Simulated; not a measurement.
Relaxation of the outer planes of the (111) surface of fcc Ni, ferromagnetic in its 1x1 cell, outermost plane spacing 2.03 Å in the ideal cut.

Level of theory: PBE (plane waves to 420 eV, PAW).

Slab: 8 atoms, 14.2 Å thick at the start; k 17x17x1, smearing 0.1 eV, dipole-corrected; all atoms relaxed; held to the start's symmetry, so lower structures may exist; spin-polarised, no spin-orbit, no U.

```
plane  atoms  bulk spacing to the next (Å)  relaxed spacing (Å)  change (%)  rumpling (Å)
-----  -----  ----------------------------  -------------------  ----------  ------------
1         Ni                         2.032                2.005        -1.3          0.00
2         Ni                         2.032                2.031         0.0          0.00
```
